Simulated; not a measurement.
# Response to strain in CsSnI3

Consider CsSnI$_{3}$ in the cubic perovskite structure (space group Pm-3m, No. 221; a = 6.271 Å). Axes: x, y, z lie along the cube axes.

Strains are applied to the cell and any free atomic positions relax.

All numbers come from PBE, without spin-orbit coupling.

Notes on the quantities. energy relative to the base: free energy F.

```json
[
 {"uniaxial strain ε_zz (%)": "-3", "energy relative to the base (meV/atom)": "6.8"},
 {"uniaxial strain ε_zz (%)": "-2.4", "energy relative to the base (meV/atom)": "4.4"},
 {"uniaxial strain ε_zz (%)": "-1.8", "energy relative to the base (meV/atom)": "?"},
 {"uniaxial strain ε_zz (%)": "-1.2", "energy relative to the base (meV/atom)": "1.3"},
 {"uniaxial strain ε_zz (%)": "-0.6", "energy relative to the base (meV/atom)": "0.4"},
 {"uniaxial strain ε_zz (%)": "0", "energy relative to the base (meV/atom)": "0.0"}
]
```

Fit ΔE = Aε² + Bε³ (ε in %) to the rows shown and predict the withheld row.

Least squares on the printed values gives A = 0.895 and B = 0.048 meV/atom (largest residual 0.1 meV/atom); this predicts 2.6 meV/atom, and the run gives 2.6 meV/atom, in agreement.

Whether these cells are dynamically stable was not tested. Many cubic perovskites are stable only at high temperature; tilts and polar distortions were not tested.
